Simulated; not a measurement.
Band offset of CaO/Ca0.25Cd0.75O (001) on CaO by the potential line-up, from a (001) superlattice of 6 layers of CaO and 6 of Ca0.25Cd0.75O (both in the rock salt type), in-plane lattice that of CaO; the cell holds Ca30O48Cd18 (the alloy is one fixed pattern in a 16-atom cell, repeated, and so ordered). Offsets are the edge of Ca0.25Cd0.75O less that of CaO.

Values marked by level come from PBE (plane waves to 420 eV, PAW); HSE06 (plane waves to 420 eV, PAW). Geometries and values that name no level are of the first. Scalar-relativistic, without spin–orbit coupling; PBE gaps are too small against experiment. Its k-point mesh 5×5×1, Fermi–Dirac width 0.01 eV. HSE06 ran on meshes of its own (6×6×4, 3×3×4); its edges and gaps are taken over the mesh and over extra points off it, mostly where PBE has its edges.

```tsv
quantity (eV)	CaO	Ca0.25Cd0.75O
valence edge over the bulk's mean potential (HSE06)	2.710	2.395
conduction edge over the same (HSE06)	8.023	3.778
```

In the superlattice the mean electrostatic potential energy in Ca0.25Cd0.75O lies +0.815 eV against that in CaO (PBE).

Question: Work out the offsets and the type of alignment.

Answer: Valence: 2.395 − (2.710) + (+0.815) = +0.50 eV. Conduction: 3.778 − (8.023) + (+0.815) = -3.43 eV. The junction is type I (straddling).
